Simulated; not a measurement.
**Response to strain in NiI2**

The reference is NiI2 (space group R-3m, No. 166; a = 3.9287 Å, c = 19.8923 Å (hexagonal axes); ferromagnetic; layered, stacked along the Cartesian z axis). Axes: x lies along a and z along c of the hexagonal cell.

Strains are applied to the cell and any free atomic positions relax; under biaxial strain the out-of-plane vector relaxes too.

The values are results of r2SCAN+rVV10/PAW, no spin-orbit coupling, not measurements.

Candidates:
(a) isotropic strain +0.66 %
(b) isotropic strain +5.97 %
(c) biaxial strain −1.63 %, plane normal [001], relaxed out of plane

Base values:

| Quantity | Value |
|---|---|
| Band gap | 0.93 eV |

Problem. Order them by band gap, highest first.

Solution. (b) isotropic strain +5.97 % (1.40 eV), (a) isotropic strain +0.66 % (1.00 eV), (c) biaxial strain −1.63 %, plane normal [001], relaxed out of plane (0.79 eV)

Other magnetic orders, which the real material may have, were not ruled out. With I present, leaving out spin-orbit coupling can change the band edges. Stability against distortions was not tested. Where the two band edges lie in opposite spin channels, the gap is a spin-flip gap.
